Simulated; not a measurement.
Structure of amorphous alumina (Al72O108) (periodic cell): The frame is taken from the quench, at a set temperature of 300 K (mean kinetic temperature of the stretch 340 K), run with the CHGNet potential and a short-range wall. O atoms were pushed apart under 1.9 Å during the dynamics, to hinder bonds among them. The volume is set by the preparation, not predicted. It is a model cell: composition and starting density were chosen by hand, and all elements were melted together. The stretch lasted under a few ps.

```
Al2O3
1.0
   12.83154     0.00000     0.00000
    0.00000    12.83154     0.00000
    0.00000     0.00000    12.83154
Al O
72 108
Direct
  0.32147   0.79136   0.71159
  0.54122   0.28130   0.36767
  0.15014   0.88457   0.32234
  0.51577   0.87501   0.80857
  0.38600   0.43012   0.81442
  0.07755   0.71032   0.35377
  0.39691   0.16545   0.47067
  0.84308   0.16158   0.04910
  0.31472   0.71242   0.28412
  0.05221   0.02808   0.99275
  0.13632   0.14040   0.43522
  0.68564   0.11710   0.45184
  0.56493   0.95252   0.38860
  0.15739   0.06563   0.21765
  0.98968   0.76172   0.70995
  0.61468   0.67999   0.60045
  0.89259   0.59032   0.99414
  0.78372   0.32051   0.33274
  0.44160   0.83422   0.49972
  0.75201   0.43785   0.54869
  0.81994   0.34235   0.87204
  0.85966   0.70399   0.32284
  0.59480   0.39583   0.95996
  0.80517   0.81702   0.53500
  0.54361   0.06681   0.62448
  0.42565   0.25208   0.95290
  0.76628   0.86685   0.82803
  0.70923   0.79284   0.05356
  0.18132   0.48391   0.92321
  0.37772   0.44655   0.06666
  0.93822   0.82759   0.93718
  0.69080   0.11115   0.85261
  0.35224   0.27527   0.20313
  0.49780   0.58968   0.45516
  0.48809   0.08902   0.21181
  0.92187   0.23581   0.47709
  0.10002   0.93103   0.54123
  0.23496   0.50574   0.28588
  0.71398   0.55145   0.91175
  0.75170   0.89707   0.30263
  0.79543   0.41291   0.09199
  0.36769   0.92194   0.27075
  0.29842   0.08663   0.07069
  0.19250   0.35995   0.69578
  0.94079   0.88774   0.19322
  0.46071   0.51079   0.26514
  0.49759   0.63684   0.81198
  0.04245   0.43542   0.12092
  0.56589   0.48117   0.63641
  0.31031   0.99403   0.65788
  0.00947   0.23500   0.73348
  0.15829   0.59636   0.71296
  0.91128   0.01185   0.42798
  0.40022   0.21504   0.70048
  0.13518   0.90954   0.77915
  0.10940   0.70465   0.93358
  0.97880   0.22199   0.24102
  0.44516   0.85052   0.04848
  0.68095   0.49728   0.31217
  0.16357   0.51772   0.49846
  0.95510   0.42336   0.59954
  0.95251   0.62014   0.54483
  0.63914   0.70695   0.26438
  0.20702   0.14456   0.83371
  0.35610   0.39526   0.52209
  0.30192   0.65980   0.05826
  0.43772   0.04300   0.86601
  0.61711   0.30743   0.74997
  0.53734   0.62953   0.04830
  0.62559   0.02641   0.03400
  0.81776   0.05331   0.64972
  0.04470   0.26672   0.97768
  0.25285   0.43720   0.43581
  0.62980   0.56022   0.52442
  0.36912   0.11984   0.95995
  0.81072   0.30107   0.01446
  0.59818   0.10115   0.14036
  0.75576   0.62689   0.27016
  0.74803   0.43195   0.41108
  0.75057   0.39851   0.22128
  0.38744   0.56689   0.79920
  0.04139   0.02150   0.45138
  0.42879   0.30295   0.45345
  0.58821   0.89177   0.05278
  0.22105   0.74630   0.00514
  0.19734   0.48930   0.63153
  0.40038   0.00227   0.12484
  0.85258   0.52477   0.59908
  0.90154   0.74245   0.58902
  0.57829   0.59302   0.31779
  0.28274   0.52789   0.00276
  0.06222   0.95291   0.23898
  0.47403   0.52842   0.12542
  0.49945   0.71234   0.51599
  0.78199   0.84333   0.17653
  0.76935   0.66301   0.98684
  0.73145   0.23526   0.80770
  0.68448   0.41676   0.84896
  0.56838   0.06410   0.91239
  0.68722   0.01132   0.37477
  0.68527   0.07397   0.59204
  0.38648   0.80431   0.18420
  0.96932   0.75764   0.24876
  0.43066   0.90886   0.91948
  0.58318   0.60163   0.91510
  0.98268   0.69131   0.99487
  0.32944   0.09252   0.77020
  0.03556   0.36244   0.69123
  0.37822   0.27430   0.82530
  0.08296   0.40950   0.98808
  0.45162   0.49587   0.54907
  0.87927   0.95270   0.30559
  0.54595   0.19506   0.69833
  0.54976   0.40294   0.30814
  0.27215   0.15421   0.42272
  0.63732   0.82980   0.82163
  0.05834   0.88676   0.66614
  0.95509   0.28930   0.86023
  0.77362   0.00931   0.77711
  0.91347   0.29519   0.34693
  0.28183   0.61664   0.19106
  0.17073   0.20852   0.94629
  0.61965   0.70228   0.12911
  0.26830   0.89794   0.76997
  0.09644   0.16374   0.29017
  0.17312   0.61552   0.39264
  0.67635   0.47811   0.03905
  0.39303   0.59058   0.35157
  0.36934   0.81609   0.37833
  0.54103   0.14732   0.45160
  0.58700   0.60928   0.71142
  0.67736   0.24239   0.37962
  0.32087   0.31644   0.63639
  0.79646   0.85650   0.95980
  0.23819   0.41281   0.81929
  0.14710   0.21962   0.72821
  0.85252   0.95063   0.54561
  0.21670   0.71371   0.69335
  0.66289   0.38309   0.63072
  0.50412   0.39725   0.73917
  0.79797   0.79601   0.39639
  0.10633   0.82675   0.44298
  0.61279   0.83022   0.31193
  0.86496   0.33852   0.54863
  0.17082   0.02830   0.07001
  0.24137   0.98149   0.29840
  0.45595   0.42717   0.94421
  0.03274   0.63532   0.67279
  0.56181   0.26224   0.95834
  0.05801   0.23357   0.49222
  0.96320   0.13708   0.98726
  0.85062   0.50095   0.89379
  0.42851   0.71149   0.00816
  0.34531   0.42041   0.22819
  0.75093   0.08473   0.98415
  0.50002   0.99272   0.73845
  0.06898   0.80895   0.85503
  0.52060   0.94629   0.51834
  0.69062   0.79045   0.59553
  0.18058   0.76637   0.26809
  0.92510   0.14748   0.66499
  0.19903   0.01953   0.58235
  0.37252   0.30561   0.06989
  0.83588   0.12255   0.44859
  0.01719   0.30194   0.12989
  0.13340   0.59511   0.85733
  0.97423   0.91745   0.04000
  0.95360   0.65141   0.40718
  0.11730   0.02048   0.85514
  0.88945   0.80316   0.79847
  0.39412   0.10491   0.59966
  0.27088   0.16074   0.17686
  0.44748   0.75647   0.76852
  0.11621   0.48070   0.22499
  0.87240   0.15807   0.18420
  0.91126   0.49102   0.09692
  0.46374   0.00227   0.31647
  0.03143   0.50064   0.51830
  0.45930   0.21531   0.26091
  0.35732   0.87192   0.59686
```

These are PBE, scalar-relativistic without spin-orbit coupling (plane waves to 420 eV, PAW) values and carry that method's errors. Sampling: the zone centre alone; Fermi-Dirac width 0.02 eV; no spin polarisation.

**Question.** What static pressure (without the ions' kinetic part) does the frame have on this sampling and cutoff?

**Answer.** -0.61 GPa

**Question.** Which atoms bear the largest forces, and how large is the r.m.s. force component?

**Answer.** O100 (3.67 eV/Å along [-0.10, -0.83, -0.55]), Al12 (2.95 eV/Å along [0.27, 0.87, 0.41]), Al42 (2.87 eV/Å along [-0.52, -0.71, -0.47]), O85 (2.71 eV/Å along [-0.90, -0.06, -0.42]), Al20 (2.67 eV/Å along [0.83, 0.28, -0.48]), O114 (2.50 eV/Å along [0.11, 0.99, -0.08]), Al56 (2.49 eV/Å along [0.71, 0.37, 0.59]), O164 (2.44 eV/Å along [0.25, 0.93, 0.25]). The r.m.s. component is 0.77 eV/Å.
